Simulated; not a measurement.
# How the band gap of Ca₂C (model structure, from the fluorite type, Fm-3m, No. 225) moves with the method

No measured value is used here.

| level (code) | value (eV) |
|---|---|
| LDA | 0.17 (direct) |
| PBE | 0.18 (direct) |
| PBEsol | 0.16 (direct) |
| r²SCAN | 0.38 (direct) |
| HSE06 | 0.80 (direct) |

Computed values are for a static lattice.  LDA, PBE, PBEsol, r²SCAN: the gap is read on the k mesh or supercell of the run alone and can be too large. HSE06: the gap is read on a coarser k mesh (8×8×8, against 16×16×16 for the other levels), and a hybrid's gap on a coarse mesh can be too large. Values are at the PBEsol cell. Cutoffs and k meshes differ between the levels. The program's density-functional and Hartree–Fock values are scalar-relativistic unless marked +SOC, with PAW data made under PBE.

A model structure was made by putting elements into a prototype or built by hand; it is no filed structure, need not be a known phase, and can be a saddle point held by its symmetry.

The program is a code for electronic structure.
